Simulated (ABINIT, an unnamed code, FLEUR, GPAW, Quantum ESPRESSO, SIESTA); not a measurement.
**One structure in several programs: Ta₂Si (I4/mcm, 6 atoms in the cell)**

Self-consistent single point, at a second geometry (lattice scaled by 0.98). First geometry:

```
Ta2Si
1.0
   -3.08777     3.08777     2.52364
    3.08777    -3.08777     2.52364
    3.08777     3.08777    -2.52364
Ta Si
4 2
Direct
  0.66359   0.83641   0.50000
  0.33641   0.16359   0.50000
  0.83641   0.33641   0.17282
  0.16359   0.66359   0.82718
  0.25000   0.25000   0.00000
  0.75000   0.75000   0.00000
```

Shared settings, as the unnamed code writes them: kpoints.mp_grid.grid = 7 7 7; scf.occupations.method = gaussian; scf.occupations.width = 0.1 eV. Potentials and cutoffs stand in the table.

```json
[
 {"code": "Quantum ESPRESSO", "model": "LDA (PW92), PseudoDojo standard norm-conserving (LDA) pseudopotentials", "ΔF from the first geometry (meV/atom)": "-12.2", "pressure (GPa)": "5.20", "largest force (eV/Å)": "0.201", "cutoff": "60 Ry"},
 {"code": "GPAW", "model": "LDA (Perdew-Wang 92), GPAW PAW datasets LDA (gpaw-data 1.0.1)", "ΔF from the first geometry (meV/atom)": "-3.7", "pressure (GPa)": "6.84", "largest force (eV/Å)": "0.224", "cutoff": "600 eV"},
 {"code": "FLEUR", "model": "LDA (Perdew-Zunger), all-electron FLAPW (FLEUR), scalar-relativistic valence", "ΔF from the first geometry (meV/atom)": "–", "pressure (GPa)": "–", "largest force (eV/Å)": "0.213", "cutoff": "Kmax 4.3 1/bohr"},
 {"code": "ABINIT", "model": "LDA (PW92), PAW (JTH v2.0 LDA PAW)", "ΔF from the first geometry (meV/atom)": "-5.6", "pressure (GPa)": "6.14", "largest force (eV/Å)": "0.208", "cutoff": "544 eV"},
 {"code": "SIESTA", "model": "LDA PW92, numerical atomic orbitals DZP, PseudoDojo LDA standard norm-conserving potentials (rewritten from UPF to PSML)", "ΔF from the first geometry (meV/atom)": "-14.4", "pressure (GPa)": "4.72", "largest force (eV/Å)": "0.368", "cutoff": "grid 400 Ry"},
 {"code": "unnamed code", "model": "LDA (PW92), PAW files made with PBE", "ΔF from the first geometry (meV/atom)": "-4.8", "pressure (GPa)": "6.63", "largest force (eV/Å)": "0.218", "cutoff": "420 eV"}
]
```

A dash marks a value that a program does not give, or that is left out as unsure.

On the unnamed code's run: spin-orbit coupling is off. Spin polarisation is off.

The spread over the programs that give each value: ΔF from the first geometry within 10.7 meV/atom; pressure within 2.12 GPa; largest force within 0.167 eV/Å.

SIESTA uses small atom-centred bases, whose incompleteness enters pressures, forces and empty levels differently from a plane-wave cutoff. FLEUR treats all electrons, but the usual bases taken here (sphere radii, linearisation, local orbitals, empty states) were not tested for convergence, so the values are no reference for the others. The unnamed code's pressure is given at a fixed set of plane waves, as the other plane-wave codes print theirs. In the pressure, Quantum ESPRESSO (by 1.19) and SIESTA (by 1.67) lie more than 1 GPa from the median of the plane-wave programs. In the largest force, SIESTA (0.368 eV/Å) lies well above all the other programs (0.201 to 0.224 eV/Å).

The starting cell comes from a database of computed structures (which also holds hypothetical and non-ambient phases and stackings), without a prior relaxation at this level. For this run, on top of that: lattice scaled by 0.98.

Left out of this page: Elk (not drawn, or without a comparable value).

Keys are those of the unnamed code.
